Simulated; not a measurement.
The starting structures come from a database of crystals and need not be the phases stable at ambient conditions.

 Where the default PAW files enter, the runs use the earlier of the program's two default sets.

**Evanescent states of LiYSe2 (R-3m, not sure to be the ambient phase, 4 atoms a cell, 23.0 Å³ an atom) along the normal of (101)**

Calculation: r2SCAN (plane waves, PAW).

The gap is the functional's own, uncorrected, and κ follows it; spin-orbit coupling is left out. Mid-gap values are interpolated between the computed energies.

Energies count from the valence-band top; κ is the least over a 8×6 mesh across the current.

```
E (eV)  κ (1/Å)  where
------  -------  -----
0.06      0.110      Γ
0.17      0.133      Γ
0.28      0.152      Γ
0.39      0.167      Γ
0.49      0.180      Γ
0.60      0.192      Γ
0.71      0.201      Γ
0.82      0.208  off Γ
0.94      0.212  off Γ
1.04      0.216  off Γ
1.16      0.219  off Γ
1.26      0.213  off Γ
1.38      0.199  off Γ
1.49      0.182  off Γ
1.59      0.161  off Γ
1.71      0.136  off Γ
1.81      0.100  off Γ
1.93      0.034  off Γ
```

Question: How thick must the barrier be to attenuate the transmission by 10^8 when the electrodes' Fermi level lies at 1.71 eV, and what attenuation does that film give at 1.59 eV?

Answer: d = 8 ln 10 / (2 × 0.136) = 67.7 Å. At 1.59 eV it gives 8 × 0.161/0.136 = 9.5 decades.
